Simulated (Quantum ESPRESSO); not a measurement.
Parameter sweep on Hf2CuSb3 (P-4m2, 6 atoms in the cell)

Space group P-4m2 (No. 115); a = 3.9137 Å, b = 3.9137 Å, c = 8.5853 Å, α = 90.00°, β = 90.00°, γ = 90.00°

```tsv
atom	site	symmetry	x	y	z
Hf	2g	2mm.	0.5000	0.0000	0.2628
Cu	1a	-4m2	0.0000	0.0000	0.0000
Sb	1b	-4m2	0.5000	0.5000	0.0000
Sb	2g	2mm.	0.0000	0.5000	0.3774
```

Base run A: LDA (PZ), PSlibrary PAW (LDA) pseudopotentials in Quantum ESPRESSO, self-consistent single point.

Its settings: ecutwfc = 55 Ry; ecutrho = 330 Ry; occupations = smearing; smearing = marzari-vanderbilt; degauss = 0.0073499 Ry; K_POINTS = automatic 6 6 2 1 1 1; conv_thr = 1e-11 Ry; mixing_beta = 0.7.

The starting cell comes from a database of computed structures (which also holds hypothetical and non-ambient phases and stackings), without a prior relaxation at this level. Spin polarisation is off. In the base run, with a pressure of about -7 GPa the cell is away from its equilibrium volume at this level. Without a gap this mesh is coarse (it stands for a supercell whose shortest vector is 17 Å).

ΔF is the free energy per atom less that of run A. 

Run A gave: pressure (GPa) -7.29; largest force (eV/Å) 0.054; iterations 15.

Runs:
- B: nosym: default → true
- C: nosym: default → true; noinv: default → true
- D: force_symmorphic: default → true
- E: use_all_frac: default → true

### Question
Which runs reach the base run's state, and which is quickest in iterations?

### Answer
Runs B, C, D, E gave the same state as A (within 1 meV/atom). D and E tie as the quickest of them, with 15 iterations, as many as A. A, D and E use the same symmetry operations and k-points.

| run | ΔF (meV/atom) | pressure (GPa) | largest force (eV/Å) | iterations |
|---|---|---|---|---|
| A | 0.00 | -7.29 | 0.054 | 15 |
| B | 0.00 | -7.29 | 0.054 | 17 |
| C | 0.00 | -7.29 | 0.054 | 17 |
| D | 0.00 | -7.29 | 0.054 | 15 |
| E | 0.00 | -7.29 | 0.054 | 15 |
